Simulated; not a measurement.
Thickness series in KBr

The reference is KBr in the rock salt structure (space group Fm-3m, No. 225; a = 6.706 Å). Axes: x, y, z lie along the cube axes.

Free-standing slabs (2 atom(s) a layer) normal to the z axis with 15 Å of vacuum; in-plane cell held at bulk.

All numbers come from an electronic-structure code, PBE, PAW, cutoff 420 eV, spin-orbit coupling left out.

Notes on the quantities. excess energy per area of both faces: slab less bulk energy over the cell's area: twice a surface energy.

```json
[
 {"case": "base", "excess energy per area of both faces": "–", "band gap": "4.31 eV", "thickness between the outermost nuclei": "–", "gap character": "–"},
 {"case": "1 layer", "excess energy per area of both faces": "–", "band gap": "4.18 eV", "thickness between the outermost nuclei": "–", "gap character": "indirect, M → Γ"},
 {"case": "2 layers", "excess energy per area of both faces": "0.20 J/m²", "band gap": "4.37 eV", "thickness between the outermost nuclei": "3.42 Å", "gap character": "direct at Γ"},
 {"case": "3 layers", "excess energy per area of both faces": "0.21 J/m²", "band gap": "4.32 eV", "thickness between the outermost nuclei": "6.74 Å", "gap character": "direct at Γ"},
 {"case": "4 layers", "excess energy per area of both faces": "0.21 J/m²", "band gap": "4.32 eV", "thickness between the outermost nuclei": "10.10 Å", "gap character": "direct at Γ"},
 {"case": "5 layers", "excess energy per area of both faces": "0.21 J/m²", "band gap": "4.32 eV", "thickness between the outermost nuclei": "13.45 Å", "gap character": "direct at Γ"},
 {"case": "6 layers", "excess energy per area of both faces": "0.21 J/m²", "band gap": "4.31 eV", "thickness between the outermost nuclei": "16.81 Å", "gap character": "direct at Γ"},
 {"case": "7 layers", "excess energy per area of both faces": "0.21 J/m²", "band gap": "4.31 eV", "thickness between the outermost nuclei": "20.16 Å", "gap character": "direct at Γ"}
]
```

Slab and bulk use different k-meshes, which limits the precision of the excess energy. Stability against distortions was not tested. k-point labels follow each cell's own Brillouin zone.
